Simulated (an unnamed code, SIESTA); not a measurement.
A SIESTA input for a self-consistent single point of MnFe2N2 (P-3m1, 5 atoms in the cell) (DFT, LDA PW92, numerical atomic orbitals DZP, PseudoDojo LDA standard norm-conserving potentials (rewritten from UPF to PSML)):

```
# files in the folder: Mn.psml Fe.psml N.psml (PseudoDojo LDA standard)
SystemName  Mn(FeN)2
SystemLabel mn(fen)2

NumberOfAtoms                5
NumberOfSpecies              3
%block ChemicalSpeciesLabel
  1 25 Mn
  2 26 Fe
  3 7 N
%endblock ChemicalSpeciesLabel
LatticeConstant              1.0 Ang
%block LatticeVectors
     2.877100000    0.000000000    0.000000000
    -1.438550000    2.491641000    0.000000000
     0.000000000    0.000000000    6.257309000
%endblock LatticeVectors
AtomicCoordinatesFormat      Ang
%block AtomicCoordinatesAndAtomicSpecies
     0.000000000    0.000000000    3.128654500  1
     1.438551439    0.830546169    1.046222065  2
    -0.000001439    1.661094831    5.211086935  2
     1.438551439    0.830546169    4.422728574  3
    -0.000001439    1.661094831    1.834580426  3
%endblock AtomicCoordinatesAndAtomicSpecies

XC.functional                LDA
XC.authors                   PW92
PAO.BasisSize                DZP
PAO.EnergyShift              0.005 Ry
MeshCutoff                   400 Ry
%block kgrid.MonkhorstPack
    8   0   0  0.0
    0   8   0  0.0
    0   0   4  0.0
%endblock kgrid.MonkhorstPack
OccupationFunction           FD
ElectronicTemperature        100.0 meV
Spin                         polarized
%block DM.InitSpin
  1 +4.00
  2 +0.00
  3 +0.00
  4 +0.00
  5 +0.00
%endblock DM.InitSpin

MaxSCFIterations             150
SCF.Mixer.Method             Pulay
SCF.Mixer.Weight             0.1
SCF.Mixer.History            6
SCF.DM.Tolerance             1.0E-05
Diag.ParallelOverK           true
WriteForces                  true
Charge.Mulliken              end
```

**Question.** Translate this input to the unnamed code.

**Answer.** This is the input that was run; spellings and numerical settings could be chosen otherwise.

Unnamed-code input:
```yaml
crystal:
  lattice:
    - [2.877100, 0.000000, 0.000000]
    - [-1.438550, 2.491641, 0.000000]
    - [0.000000, 0.000000, 6.257309]
  atoms:
    - { symbol: Mn, position: [0.000000, 0.000000, 0.500000], spin: 4.0 }
    - { symbol: Fe, position: [0.666667, 0.333333, 0.167200] }
    - { symbol: Fe, position: [0.333333, 0.666667, 0.832800] }
    - { symbol: N, position: [0.666667, 0.333333, 0.706810] }
    - { symbol: N, position: [0.333333, 0.666667, 0.293190] }
basis:
  ecutwfc: 420.0
kpoints:
  mp_grid: { grid: [8, 8, 4] }
hamiltonian:
  xc: lda
  pseudopotentials: { paw: { folder: ./paw }, kind: paw }
magnetization:
  spin_polarized: true
scf:
  occupations: { method: fermi_dirac, width: 0.1 }
output:
  forces: true
  eigenvalues: true
  stress: true
```

Basis, cutoffs, solver keys and any potentials are the target program's own. This input uses DFT, LDA (PW92), plane waves, PAW files made with PBE. LDA parametrisations can differ slightly between programs.

The starting cell comes from a database of computed structures (which also holds hypothetical and non-ambient phases and stackings), without a prior relaxation at this level. Its lattice was rescaled by a random factor within 2.5 % of one. For this run, on top of that: lattice scaled by 0.98.
